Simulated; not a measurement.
A periodic cell of Os (hcp) whose third vector is tilted, so that it holds one planar fault; atoms relaxed along the normal.

```yaml
crystal:
  lattice:
    - [2.75426, 0.00000, 0.00000]
    - [0.00000, 4.34744, 0.00000]
    - [0.45904, 0.00000, 14.31154]
  atoms:
    - { symbol: Os, position: [0.47619, 0.00000, 0.14286] }
    - { symbol: Os, position: [0.49469, 0.50000, 0.03186] }
    - { symbol: Os, position: [0.83864, 0.00000, 0.96814] }
    - { symbol: Os, position: [0.96747, 0.50000, 0.19517] }
    - { symbol: Os, position: [0.42116, 0.00000, 0.47304] }
    - { symbol: Os, position: [0.43958, 0.50000, 0.36250] }
    - { symbol: Os, position: [0.94900, 0.00000, 0.30602] }
    - { symbol: Os, position: [0.91217, 0.50000, 0.52696] }
    - { symbol: Os, position: [0.36586, 0.00000, 0.80483] }
    - { symbol: Os, position: [0.38434, 0.50000, 0.69398] }
    - { symbol: Os, position: [0.89375, 0.00000, 0.63750] }
    - { symbol: Os, position: [0.85714, 0.50000, 0.85714] }
```

k-points: Γ-centred 15×9×3 mesh; occupations: Fermi-Dirac, 0.10 eV; spin polarisation not allowed. Spin-orbit coupling is left out.

By how much is the crystal slipped, and what fault energy does PBE give against the unslipped cell?

On the prismatic {10-10} plane the upper crystal moved by 2/12 of 1/3<11-20>, a shift of (0.46, 0.00) Å; the fault energy is 1370 mJ/m² at the held height of the stack.
